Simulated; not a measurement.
We look at the formation energy of CsPbBr3 (cubic perovskite, Pm-3m) from the elements. Reaction: 3 Br (Cmce) + Cs (bcc) + Pb (fcc) → CsPbBr3 (cubic perovskite). A negative value means that the right-hand side lies lower. The value is per atom of the solid.

CsPbBr3 (cubic perovskite, Pm-3m), 5 atoms in the cell, k-point mesh 6×6×6 on the run's own vectors.
Space group Pm-3m (No. 221); a = b = c = 5.9227 Å, α = β = γ = 90.00°

```tsv
atom	site	symmetry	x	y	z
Cs	1a	m-3m	0.0000	0.0000	0.0000
Pb	1b	m-3m	0.5000	0.5000	0.5000
Br	3c	4/mm.m	0.0000	0.5000	0.5000
```

Br (Cmce), 4 atoms in the cell, k-point mesh 10×10×4 on the run's own vectors. Conventional cell: a = 6.9814 Å, b = 4.1470 Å, c = 8.5786 Å, α = β = γ = 90.00°.

Cs (bcc, Im-3m), 1 atom in the cell, k-point mesh 14×14×14 on the run's own vectors. Conventional cell: a = 6.040 Å, b = 6.040 Å, c = 6.040 Å, α = 90.00°, β = 90.00°, γ = 90.00°.

Pb (fcc, Fm-3m), 1 atom in the cell, k-point mesh 20×20×20 on the run's own vectors. Conventional cell: a = b = c = 4.9591 Å, α = β = γ = 90.00°.

All numbers come from an electronic-structure code, plane waves with PAW, the program's default PAW set, cutoff 420 eV, 500 eV for r2SCAN. The structures are at rest with PBE+D3(BJ); other levels are single points on them. HSE06 runs on coarser k-point meshes, mended by the PBE difference between the two meshes. Some cells are metallic or hold partly filled levels, where a hybrid on a coarse mesh is less sure. Neutral cells; Fermi-Dirac smearing of at most 0.10 eV in the solids, energies taken to zero width. The lattices are those relaxed with PBE+D3(BJ), so at other levels the solids can be strained, which adds to the spread. A dispersion term (D3(BJ), or D4 for r2SCAN) was computed beside these levels and is taken off wherever the name lacks it. Static lattices, no vibrational contributions. The structures are the rest points that the relaxations reached, not proven lowest. Cubic CsPbBr3 is the high-temperature phase, held here by its symmetry; the orthorhombic phase with tilted octahedra is the stable one at low temperature. The runs are scalar-relativistic, without spin-orbit coupling.

Problem. Estimate the value that PBE+D3(BJ) returns for this input.

Solution. -1.30 eV/atom, for 3 Br (Cmce) + Cs (bcc) + Pb (fcc) → CsPbBr3 (cubic perovskite).

Problem. What do the other levels give, and how wide is the spread?

Solution. 
```
Method     value (eV/atom)  less PBE+D3(BJ)
---------  ---------------  ---------------
PBE                  -1.32            -0.02
r2SCAN+D4            -1.47            -0.17
HSE06                -1.44            -0.14
```

The levels span 0.17 eV/atom, from r2SCAN+D4 (-1.47) to PBE+D3(BJ) (-1.30).
